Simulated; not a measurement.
# Competing hops of interstitial H in diamond, charge state +1

Defect migration in diamond: interstitial H, charge state +1. Method: PBE, PAW (plane waves to 420 eV).

Settings: 64 host sites, the relaxed PBE lattice, a 2×2×2 k-point mesh shifted by half a step, smearing 0.01 eV, spin-restricted, no image-charge correction. Static, classical nuclei. The host's phase is taken as given; its stability against other phases was not computed. The charge state is imposed; whether it is stable for some Fermi level was not computed. Sites that were not tried may lie lower.

Barriers: single points on a 3×3×3 k-point mesh shifted by half a step at the bands' geometries.

| Route | Start site over the lowest site run (eV) | Hop (Å) | Forward barrier (eV) | Backward barrier (eV) | Neighbours at the start | Neighbours at the saddle | Saddle order | Forward, on the band's own sampling (eV) |
|---|---|---|---|---|---|---|---|---|
| a concerted move, in which H travels most (a rearrangement that moves the defect's centre by under 1 Å) | 0.00 | 0.72 | 0.12 | 0.12 | 2 C at 1.15, C at 1.72, C at 1.73, C at 2.05, C at 2.07, 2 C at 2.14 Å | C at 1.15, 2 C at 1.36, 2 C at 1.92, 2 C at 1.99, C at 2.04, C at 2.10 Å | not checked, on a symmetry element | 0.12 |

Paths come from CI-NEB runs.  A band can be held on a symmetry element, so unchecked saddle points there may be too high. A further band (a concerted move, in which H travels most, 1.11 Å) gave 0.13 eV forward on its own sampling, 0.13 eV above the lowest site run, but a shoulder points to a second hump between its images, so it is not taken as a result.

The whole set of runs took very roughly 2.6 core-hours.
